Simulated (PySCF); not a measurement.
PySCF 2.14.0, R2SCAN/def2-svp, df: Hf(Cl)(NMe2)(Me)2 (C[N](C)[Hf]([CH3])([CH3])[Cl]), 19 atoms. The geometry is a generated start, not checked to be a minimum at this level.

```json
{
 "task": "energy",
 "method": "r2scan",
 "basis": "def2-svp",
 "two_electron_scheme": "density fitting",
 "mol.max_memory": "3000 MB",
 "mf.max_cycle": "100",
 "mf.conv_tol": "1e-09 (default)",
 "mf.grids.level": "3 (default)",
 "effective_core_potentials": "those of the basis set, past Kr",
 "basis_functions": "180",
 "grid_points": "230744"
}
```

```xyz
19

Hf    -0.4670     0.4381    -0.8189
Cl     0.1522     2.1226    -2.3606
N      1.2684    -0.3392    -0.1488
C      1.0454    -1.4096     0.8084
C      2.0021     0.7487     0.4812
H      2.0014    -1.8090     1.1731
H      0.4705    -1.0711     1.6936
H      0.5037    -2.2251     0.3196
H      1.5259     1.0785     1.4250
H      3.0249     0.4310     0.7271
H      2.0689     1.5951    -0.2122
C     -1.6110    -1.2108    -1.7932
H     -2.3466    -0.8197    -2.5104
H     -2.1663    -1.8375    -1.0844
H     -0.9507    -1.8834    -2.3593
C     -1.4963     1.4015     0.9173
H     -1.0053     2.3563     1.1590
H     -1.4651     0.7956     1.8324
H     -2.5551     1.6382     0.7513
```

Charge 0 and multiplicity 1 are set for this test and not shown to be the ground state.

With the defaults (mf.DIIS = CDIIS, mf.diis = true, newton = off, mf.diis_damp = 0, mf.diis_space = 8, mf.init_guess = minao, mf.damp = 0, mf.diis_start_cycle = 1) it converges in 13 Fock builds. One run each on 2 threads, 1 BLAS thread, with these changes:
- mf.diis_damp = 0.3
- mf.damp = 0.3, mf.diis_start_cycle = 4
- mf.diis_space = 20
- mf.diis = false
- mf.init_guess = 1e
- mf.diis_space = 12
- newton = Hessian by the SCF's own integrals
- mf.init_guess = atom
- mf.DIIS = EDIIS

Task: Which of these changes keep the SCF from converging, or lead it to another solution?

Result: No convergence: mf.DIIS = EDIIS; mf.diis = false (the run ends without SCF convergence in 100 cycles). The rest reach the solution of the defaults.

```csv
setting,Fock builds,end
the defaults,13,same solution
mf.diis_damp = 0.3,13,same solution
mf.diis_space = 20,13,same solution
mf.diis_space = 12,13,same solution
mf.init_guess = atom,14,same solution
"mf.damp = 0.3, mf.diis_start_cycle = 4",17,same solution
mf.init_guess = 1e,20,same solution
newton = Hessian by the SCF's own integrals,43,same solution
mf.DIIS = EDIIS,101,no convergence
mf.diis = false,101,no convergence
```

Under newton the count holds the products with the orbital Hessian.
